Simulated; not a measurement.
CsCl-type TiOs

Level of theory: PBE-D4 (plane waves, PAW).

Run with plane-wave cutoff 500 eV, no spin polarisation, scalar-relativistic PAW data made under PBE.

Cell: relaxed at this level.

* **volume per atom**: 14.52 Å³/atom
* **lattice constant a**: 3.074 Å

Spin–orbit coupling is not included.

The computed numbers hold no vibrational or temperature effects.

Cost on a shared machine: very roughly 30 core-seconds.

The program is a quantum-chemistry and plane-wave code.
